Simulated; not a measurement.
Checking a run of the unnamed code on a (100) slab of CsI (cut from a parent of space group no. 221; 4 atoms in the cell). The aim is a self-consistent single point with DFT, LDA (PW92), plane waves, PAW files made with PBE.

Cell that was meant: a = 4.7385 Å, b = 4.7385 Å, c = 18.9978 Å, α = 90.00°, β = 90.00°, γ = 90.00°.

Part of the input:

Unnamed-code input:
```yaml
    - { symbol: Cs, position: [0.000000, 0.000000, 0.684174] }
    - { symbol: I, position: [0.500000, 0.500000, 0.315826] }
    - { symbol: I, position: [0.500000, 0.500000, 0.561391] }
basis:
  ecutwfc: 65.0
kpoints:
  mp_grid: { grid: [5, 5, 1] }
hamiltonian:
```

Output (repeated stretches shortened):

```
   [... lines left out ...]
PAW frozen core: I, regenerated for the run's functional, and the local potential with it
Initial density: superposition of atomic densities (neutral atoms: chi_scale 0, normalization atom)
Initial wavefunctions: pseudopotential atomic-orbital guess
Eigensolver: davidson
Functional: x = slater, c = lda
SCF iter   1: F=—  HF=-24853.463972 eV  |F-HF|=—  |Δ(HF+E_count)|=         —  Δρ=4.55e-1  dr2=7.86e2  ethr=3.10e-3  ⟨swp⟩=8.0  Hψ=921  notcnv=0
all-band conjugate gradients solve this SCF's bands
preconditioner: auto → Resta (q_TF=auto, 1.921 Å⁻¹)
   [... lines left out ...]
SCF iter   8: F=—  HF=-24362.069897 eV  |F-HF|=—  |Δ(HF+E_count)|=   3.97e-5  S|Δr|=    0.00e0  Δρ=3.04e-5  dr2=9.10e-6  ethr=1.10e-7  ⟨swp⟩=2.7  Hψ=322  notcnv=0  defer=11
SCF iter   9: F=—  HF=-24362.069892 eV  |F-HF|=—  |Δ(HF+E_count)|=   4.75e-6  S|Δr|=    0.00e0  Δρ=1.31e-5  dr2=1.68e-6  ethr=1.75e-8  ⟨swp⟩=2.7  Hψ=300  notcnv=0  defer=11
SCF iter  10: F=-24362.069891 eV  HF=-24362.069891 eV  |F-HF|=1.38e-10  |Δ(HF+E_count)|=   1.03e-6  S|Δr|=    0.00e0  Δρ=4.77e-7  dr2=2.44e-9  ethr=1.92e-10  ⟨swp⟩=14.7  Hψ=1268  notcnv=0
SCF 1 converged in 10 iterations: F = -24362.069891 eV  dr2 = 2.44e-9
the forces of this run sum to 2.429e-1 eV/Å along one axis, over √4 times 1.000e-2 eV/Å (the walk's relax.f_tol, or that key's default on a run that moves no …
Stability not checked (fill_not_monotonic)
Free energy (F): -24362.069891 eV
Internal energy: -24362.069891 eV  (E = F + TS)
E sigma→0 (E₀):  -24362.069891 eV
Fermi energy:    -5.763876 eV
--- Forces (eV/Å), atoms counted from 1 ---
   [... lines left out ...]
  atom   4  I      0.00000000     0.00000000     0.56319133
--- Stress (GPa, compression-positive) ---
       -4.744561       0.000000      -0.000000
        0.000000      -4.744561       0.000000
       -0.000000       0.000000      -6.901541
  P = ⅓ Tr σ = -5.4636 GPa (-54.636 kbar)
  The stress holds the Pulay correction. Without it, at fixed plane waves, as pw.x and ABINIT print it: P = -523.0423 GPa
```

Question: Can these results be used? Check the input.

Answer: The run is not sound. The fault is a basis or grid far too coarse for these potentials. The error of an incomplete plane-wave basis or grid does not cancel at such settings. To fix it, restore the cutoff that the potentials need and check convergence. The run converged in 10 iterations without an error; against the sound input the free energy goes up by 341 eV/atom, the largest force goes from 0.739 to 2.244 eV/Å and a clean gap of 6.46 eV is found on the mesh, where there was none.

An input that runs soundly differs in these lines (not the only fix; some lines may just follow from the change or write a value another way):
```diff
-basis:
-  ecutwfc: 65.0
```

With that input, the run converged in 16 iterations: free energy E − TS (on the zero of these files) -25725.8960 eV; Fermi level (on the code's own zero) 0.27 eV; pressure averaged over the cell with its vacuum -1.01 GPa; largest force (vector length) 0.739 eV/Å (DFT, LDA (PW92), plane waves, PAW files made with PBE).

On the sound input: the starting cell comes from a database of computed structures (which also holds hypothetical and non-ambient phases and stackings), without a prior relaxation at this level. The slab is cut from that crystal, and its faces are unrelaxed. Its lattice was rescaled in the plane by a random factor within 2.5 % of one. Spin polarisation is off, though cut faces can carry moments; the slab shows no gap. The two faces of this cut differ, and no dipole correction was used.
